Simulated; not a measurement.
## tetragonal HfO2 (1 1 0) on alpha cristobalite (0 0 1), 1 Ge on Hf sites at each interface, 2 anions of the cut taken off so that formal charges cancel (film strained to the substrate, faces as cut)

A periodic stack without vacuum, tetragonal HfO2 (1 1 0) on alpha cristobalite (0 0 1), 1 Ge on Hf sites at each interface, 2 anions of the cut taken off so that formal charges cancel (film strained to the substrate, faces as cut): substrate slab Si8O14, film Ge2Hf6O18, surface cells [[0, 1], [-1, 0]] and [[0, -1], [1, 0]], film strained by -3.4 and -0.3 %, faces Si/Si and O/O as cut (like faces can put a slab off its formula).

The start was prepared with a machine-learned potential, and the result is one local minimum, with the in-plane cell held and forces under 0.04 eV/Å; the film can end far from its bulk form.

The numbers are results of PBE (plane waves to 420 eV, PAW), not measurements. Scalar-relativistic, without spin–orbit coupling; the runs are not spin-polarised; PBE gaps are too small against experiment. Its k-point mesh 5×5×1, Fermi–Dirac width 0.05 eV.

The interface area is 25.9 Å². The period comes out as 25.16 Å and the gaps between the outermost planes at the two interfaces is 0.65 and 0.67 Å. The O–Si contacts across the interfaces within 1.22 times the sum of covalent radii is 4, mean 1.65 Å and the Hf–Si contacts across the interfaces within 1.22 times the sum of covalent radii is 3, mean 3.39 Å.

```xyz
48
Lattice="5.0821 -0.0010 0.2312 -0.0005 5.0826 0.2174 3.7327 -1.4234 25.3206" Properties=species:S:1:pos:R:3 pbc="T T T"
Si     1.4199     1.4146     4.2207
Si     4.6676     4.5192     0.9345
Si     4.0366     1.8827     2.5627
Si     1.7621     3.8788     6.1298
O      1.5778     2.3845     5.5141
O      2.5041     1.8550     3.0945
O      4.4560     3.3690     2.0609
O      5.0180     1.4858     3.7909
O      1.5928    -0.1255     4.7074
O      4.0899     0.8340     1.3101
Si     6.2771     1.2214    11.6243
Si     4.2188     4.2351     8.0415
Si     3.7974     1.6241     9.7098
Si     1.4720     3.7165    13.2974
O      1.7138     2.3364    12.4666
O      2.3570     1.1086    10.2608
O      3.7365     3.1522     9.1540
O      4.8811     1.6416    10.9188
O      5.7572     4.0206     7.5605
O      0.8909    -0.2291    12.0794
O      3.2534     4.0986     6.7394
O      4.1828     0.6422     8.4738
Ge     5.9087     1.8558    16.1187
Hf     3.9028     4.1866    15.6495
O      7.8602    -0.7754    14.0517
O      5.4921     3.2395    14.7370
O      5.0534     0.7214    15.0965
Hf     2.9465     1.6217    18.1626
Hf     5.3708    -0.6875    18.5478
O      4.7608     2.7805    17.2352
O      3.7647    -0.0824    17.3214
O      7.5347     2.5885    16.4716
O      6.4351     0.6096    17.4222
Hf     5.5473     1.8780    20.9408
Hf     3.0991    -0.6347    21.0589
O      6.6467     2.8544    19.3261
O      6.8472     0.3919    20.0608
O      4.1775     3.2201    20.0686
O      4.2852     0.7750    19.5802
Ge     8.4442     1.5340    23.8710
Hf     5.5842    -0.9389    23.5895
O      4.2245     2.7955    22.6548
O      4.7608     0.2025    21.9635
O      6.6967     3.1586    22.1232
O      7.2888     0.3972    23.0706
O      7.4579     2.6773    24.9059
O      4.8221     3.1925    25.4288
O      4.5499     0.5702    24.4708
```
